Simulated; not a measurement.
Functionals compared on H on the 1x1 (101) surface of tetragonal ZrO2 (a metastable polymorph) (cut with top plane O), one in a 2x1 cell, started at the site 'bridge O-O (span 4.1 Å)', in the program (plane waves, PAW). The structure was relaxed with PBE; the other rows are single points on it, each with its references at the same level. Cutoff 420 eV (500 eV for r2SCAN). The points keep PBE's geometry, so the relaxation of a polaron and the settling of charge on one site are left out.

Set-up: 37 atoms, 7.6 Å thick at the start under the adsorbate (thin: gaps and levels are the slab's own); mesh 3x3x1; 0.01 eV smearing; dipole correction on; 16 atoms held, the rest relaxed; no symmetry held; spin-polarised, ending with about 1.0 μB a cell; orders that need a larger cell were not tried, no spin-orbit, no U, no dispersion correction. At the end it is bonded to O. In PBE it is, or lies within 0.03 eV of, the lowest of the starts that converged. These notes are the PBE run's. r2SCAN: The program's check for a lower electronic state was not made. Adsorption energies are against ½ H2(g). A negative adsorption energy means that the adsorbate is more stable on the surface than in its reference.

```csv
functional,adsorption energy (eV),magnetic moment of the cell (μB),rough cost of the single point
PBE,0.94,1.00,–
RPBE,___,1.00,about 6 core-minutes (a rough figure)
r2SCAN,1.05,1.00,very roughly 10 core-minutes
```

Q: Fill in the missing entries.

A: 
- RPBE, adsorption energy (eV): 1.04

The program is an electronic-structure code.
